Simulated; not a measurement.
Worked calculations on one periodic cell of amorphous zirconia (Zr40O80): Zr40O80, 120 atoms, volume 1537.0 Å³, made by a melt-quench on the CHGNet potential and relaxed with DFT. O atoms were pushed apart under 1.9 Å during the dynamics, to hinder bonds among them. It is a model cell: composition and starting density were chosen by hand, and all elements were melted together. Cycles of charging were run to anneal it. Calculation: PBE, scalar-relativistic without spin-orbit coupling (plane waves to 420 eV, PAW). Sampling: a 2×2×2 Γ-centred mesh; Fermi-Dirac width 0.02 eV; no spin polarisation. Its volume was held where the quench left it, its shape was free, and it stands at a mean pressure of 0.1 GPa with stress components up to 0.2 GPa; the relaxation ran on the zone centre alone. Its density went from a set 5.33 to 5.33 g/cm³. The cell is small and was quenched far faster than a real film, so it is one sample of the glass.

Total energies at the same level (extrapolated to zero smearing): the glass cell -212940.408 eV at 0.1 GPa; monoclinic ZrO2, relaxed, -21296.1357 eV for 12 atoms.

How much energy would crystallisation to that phase release at 0 K?

Per atom: -212940.408/120 − (-21296.1357/12) = -1774.5034 − (-1774.6780) = +0.1746 eV. A formula unit has 3 atoms, so this is 3 × 0.1746 = 0.524 eV, or 51 kJ/mol (1 eV = 96.485 kJ/mol). Read it as an upper bound for a slowly cooled glass; no measured value is set beside it.

Count formal charges (Zr +4, O -2). What does the count lead one to expect at the Fermi level, and what does the calculation give?

40 × (+4) + 80 × (-2) = 0. The charges balance, so the anion-derived valence states can be full and a gap can open. On this mesh the highest filled and lowest empty level lie 3.22 eV apart, the PBE gap of this cell, with a localised state at one edge or both.

Four energies for an added electron at PBE on the zone centre alone (charged cells in a uniform background, spin-polarised): neutral at the neutral geometry -212940.392 eV; charged at the neutral geometry -212927.665 eV; charged and relaxed -212927.929 eV; neutral at the charged geometry -212939.845 eV.

Find the two relaxation energies and their sum, the reorganisation energy.

On charging: -212927.665 − (-212927.929) = 0.264 eV. On discharging: -212939.845 − (-212940.392) = 0.547 eV. The sum is 0.811 eV. The carrier's level spreads over 8 of the 120 atoms' worth, so it counts as partly localised, most on one Zr atom with neighbours O 2.01 Å, O 2.02 Å, O 2.11 Å, O 2.15 Å, O 2.22 Å, O 2.47 Å (neutral geometry). The values are uncorrected: the image energy of a point charge in this cell, 2.84 × 14.40 / (2 × 11.5) = 1.8 eV before screening, is screened by electrons alone at the fixed geometry and by ions too after relaxing, and the carrier can be spread before it relaxes, so each term can be off by up to that value times 1/ε∞, some tenths of an eV. PBE's self-interaction favours spread-out carriers, so a hybrid can localise more.

Four energies for a hole at PBE on the zone centre alone (charged cells in a uniform background, spin-polarised): neutral at the neutral geometry -212940.392 eV; charged at the neutral geometry -212949.675 eV; charged and relaxed -212950.223 eV; neutral at the charged geometry -212939.249 eV.

Find the two relaxation energies and their sum, the reorganisation energy.

On charging: -212949.675 − (-212950.223) = 0.548 eV. On discharging: -212939.249 − (-212940.392) = 1.143 eV. The sum is 1.691 eV. The carrier's level spreads over 3 of the 120 atoms' worth, so it counts as localised, most on one O atom with neighbours Zr 1.95 Å, Zr 1.98 Å (neutral geometry). The values are uncorrected: the image energy of a point charge in this cell, 2.84 × 14.40 / (2 × 11.5) = 1.8 eV before screening, is screened by electrons alone at the fixed geometry and by ions too after relaxing, and the carrier can be spread before it relaxes, so each term can be off by up to that value times 1/ε∞, some tenths of an eV. PBE's self-interaction favours spread-out carriers, so a hybrid can localise more.
